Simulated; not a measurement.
Take ZnO in the wurtzite structure (space group P6_3mc, No. 186; a = 3.231 Å, c = 5.216 Å) as the base.

Modification: full substitution O → C; the structure is relaxed again.

Levels (PAW, earlier PAW set): PBEsol (420 eV, without spin-orbit coupling); r2SCAN (500 eV, no spin-orbit coupling).

The geometry is relaxed with PBEsol.

```
Quantity           Value
---------------  -------
PBEsol pressure  0.0 GPa
```

Q: How does going to r2SCAN change the pressure?

A: The pressure goes from zero to 2.3 GPa.

Single points use the geometry relaxed with PBEsol. Their cutoffs differ, which shifts pressures a little. Stability against distortions was not tested. As relaxed here, ZnC is a hypothetical phase, not in the database extracts checked. The final runs are not spin-polarised. ZnC (to P6_3/mmc) changed shape or symmetry markedly on relaxing and may have left the parent's structure type.
